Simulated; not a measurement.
```yaml
crystal:
  lattice:
    - [4.49373, 0.00000, 0.00000]
    - [0.00000, 4.49373, 0.00000]
    - [0.00000, 0.00000, 4.49373]
  atoms:
    - { symbol: Cs, position: [0.00000, 0.00000, 0.00000] }
    - { symbol: Ca, position: [0.50000, 0.50000, 0.50000] }
    - { symbol: F, position: [0.00000, 0.50000, 0.50000] }
    - { symbol: F, position: [0.50000, 0.00000, 0.50000] }
    - { symbol: F, position: [0.50000, 0.50000, 0.00000] }
```

The cell is a database entry relaxed within its symmetry; it need not be the phase found at ambient conditions.

Task: List the harmonic phonon frequencies (cm⁻¹; finite displacements on a 4×4×4 mesh, PBEsol density-functional theory (plane waves, PAW), k mesh 8×8×8) at q = (-0.500, -0.500, -0.500), (0.250, 0.250, 0.250), (0.000, 0.000, 0.250), in fractions of this cell's reciprocal vectors. At Γ leave out the LO-TO shift.

Result: 
- (-0.500, -0.500, -0.500): 65, 65, 65, 69, 69, 69, 185, 185, 185, 275, 275, 275, 328, 328, 437
- (0.250, 0.250, 0.250): 57, 57, 64, 99, 102, 102, 157, 157, 167, 217, 217, 255, 349, 349, 439
- (0.000, 0.000, 0.250): 39, 39, 65, 87, 87, 128, 128, 128, 147, 175, 175, 267, 359, 359, 430

The PAW data sets were generated under PBE and serve the other functionals too.

The program is a code for electronic structure.
